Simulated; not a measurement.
## A computed series for BaZrO3: response to strain

The parent structure is BaZrO₃ in the cubic perovskite structure (space group Pm-3m, No. 221; a = 4.2272 Å). Axes: x, y, z lie along the cube axes.

Strains are applied to the cell and any free atomic positions relax; under biaxial strain the out-of-plane vector relaxes too.

Method: PBE, scalar-relativistic without spin-orbit coupling.

Notes on the quantities. energy relative to the base: free energy F.

```csv
"biaxial strain, plane normal [001], relaxed out of plane (%)",energy relative to the base (meV/atom)
0,0.0
0.6,?
1.2,4.2
1.8,9.4
2.4,16.4
3,25.1
```

Question: Fit ΔE = Aε² + Bε³ (ε in %) to the rows shown and predict the withheld row.

Answer: Least squares on the printed values gives A = 3.06 and B = -0.089 meV/atom (largest residual 0.0 meV/atom); this predicts 1.1 meV/atom, and the run gives 1.1 meV/atom, in agreement.

No phonon test of stability was made.
